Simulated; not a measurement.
Band edges of zincblende ZnS (F-43m) under biaxial stress in the (111) plane

Cell and atoms are relaxed with PBEsol to each stress (compression positive); bands and masses by PBE with spin-orbit coupling, rigid bands (plane waves, PAW). Strains are changes of length against the unloaded cell.

```yaml
crystal:
  lattice:
    - [0.00000, 2.67826, 2.67826]
    - [2.67826, 0.00000, 2.67826]
    - [2.67826, 2.67826, 0.00000]
  atoms:
    - { symbol: Zn, position: [0.00000, 0.00000, 0.00000] }
    - { symbol: S, position: [0.25000, 0.25000, 0.25000] }
```

```
stress (GPa)  strain [111] (%)  strain [1−10] (%)  gap (eV)  mean mₑ*
------------  ----------------  -----------------  --------  --------
-2.00                    -0.82               1.29     2.066     0.185
-1.00                    -0.41               0.63     2.141     0.187
0                            0                  0     2.206     0.189
1.00                      0.41              -0.62     2.220     0.191
2.00                      0.80              -1.21     2.230     0.192
```

[111] is the normal of the loaded plane; [11−2] strains as [1−10]. Masses are conductivity masses at 300 K in electron masses, harmonic means over x, y and z.

**Question.** From the two loads next to zero, find the biaxial modulus and the ratio of out-of-plane to in-plane strain.

**Answer.** Between -1.00 and 1.00 GPa the strain along [1−10] changes by -1.25 % and that along [111] by 0.82 %. The modulus is 2.00/0.0125 = 160 GPa and the ratio of the strains -0.66 (PBEsol, atoms relaxed).

**Question.** How fast does the gap move on either side of zero load?

**Answer.** Under tension, (2.141 − 2.206) eV over -1.00 GPa = 65 meV/GPa, or about -10 eV per unit strain; under compression, (2.230 − 2.206) eV over 2.00 GPa = 12 meV/GPa, or about -2.0 eV per unit strain. The two slopes part by 53 meV/GPa; gaps are resolved to about 0.01 eV, which allows 15 meV/GPa, so they differ.

Masses are those of dilute carriers in rigid bands with one relaxation time, without polarons. Third decimals of gaps are kept for the arithmetic. Every relaxation keeps the zincblende phase (space group R3m under this load), so a transition, a distortion that breaks the symmetry or fracture can't show.
